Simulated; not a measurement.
(Ga,In)2O3: Ga$_{7}$InO$_{12}$

A 20-atom cell of (Ga,In)2O3 started in the corundum structure, site fractions Ga 0.875, In 0.125, short-range order -0.14 in the first shell of the mixed sites (0 is random, a negative value favours unlike neighbours), space group P1 at the end.

The mixing enthalpy is taken against the end members in the corundum type (which need not be the stable form of Ga2O3 and In2O3), relaxed in the same cell and mesh.

Methods: PBE (plane waves to 420 eV, PAW); PBE with spin-orbit coupling (plane waves to 420 eV, PAW); HSE06 (plane waves to 420 eV, PAW). Geometries and values that name no level are of the first. Values not marked SOC have no spin–orbit coupling; PBE gaps are too small against experiment. Its k-point mesh 5×4×3, Fermi–Dirac width 0.01 eV. HSE06 ran on meshes of its own (3×3×2); its edges and gaps are taken over the mesh and over extra points off it, mostly where PBE has its edges.

```
Item                                                                                                   Result
----------------------------------------------------------  -------------------------------------------------
volume per atom                                                                                      10.44 Å³
Ga–O bonds                                                       2.039 Å on average, from 1.925 to 2.199 (42)
In–O bonds                                                        2.175 Å on average, from 2.092 to 2.260 (6)
mixing enthalpy per site of the mixed sublattice                                                       43 meV
departure of the mean lattice parameter from Vegard's line  under 0.15 %, inside the noise of the relaxations
PBE gap over the mesh and listed points off it                                                        2.07 eV
HSE06 gap (3×3×2 mesh)                                                                                3.75 eV
PBE+SOC gap on the 5×4×3 mesh (PBE on it: 2.09 eV)                                                    2.09 eV
```

```
CELL_PARAMETERS angstrom
      2.55831    -4.43470     0.00239
      2.55878     1.47603     4.58596
     -5.13561    -2.96989     4.60182
ATOMIC_POSITIONS crystal
  Ga 0.99800 0.28502 0.14320
  In 0.50117 0.77801 0.63824
  Ga 0.00192 0.70812 0.86180
  Ga 0.49773 0.21840 0.35197
  Ga 0.00121 0.70975 0.34820
  Ga 0.49839 0.20729 0.86110
  Ga 0.99661 0.28839 0.64341
  Ga 0.50293 0.79118 0.14493
  O  0.84398 0.34738 0.39975
  O  0.34435 0.85340 0.90963
  O  0.12170 0.64644 0.59560
  O  0.65156 0.15466 0.09816
  O  0.81509 0.99864 0.75660
  O  0.30241 0.50574 0.25068
  O  0.19804 0.00400 0.25173
  O  0.70872 0.47823 0.76192
  O  0.34806 0.16685 0.59613
  O  0.84869 0.64939 0.09807
  O  0.66019 0.85585 0.38273
  O  0.15927 0.35326 0.90615
```
